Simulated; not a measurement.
Start from InP in the zinc blende structure (space group F-43m, No. 216; a = 5.960 Å).

Method: PBE (PAW; 420 eV plane waves; no SOC).

Its conduction minimum is a single valley at Γ with mass 0.037 mₑ.

Modification: electron doping at 3.0×10^21 cm⁻³ (0.159 per cell), with a uniform compensating background at fixed cell and a 300 K Fermi–Dirac width.

**Question.** Where would a parabolic band put the Fermi level, and where does the calculation put it?

**Answer.** k_F = (3π²n)^(1/3) = 0.446 Å⁻¹, so ħ²k_F²/2m = 21 eV above the band edge at zero temperature. The calculation gives 1.45 eV (to 0.05 eV): the band is strongly non-parabolic or higher valleys fill at this density.

Carriers are added with a uniform compensating background; total energy and stress of such cells depend on the potential's zero and are not compared; many-body gap narrowing is missing at this level. Band values are those at the edges of the band gap. Effective masses come from finite differences of ±0.01 Å⁻¹. No phonon test of stability was made.
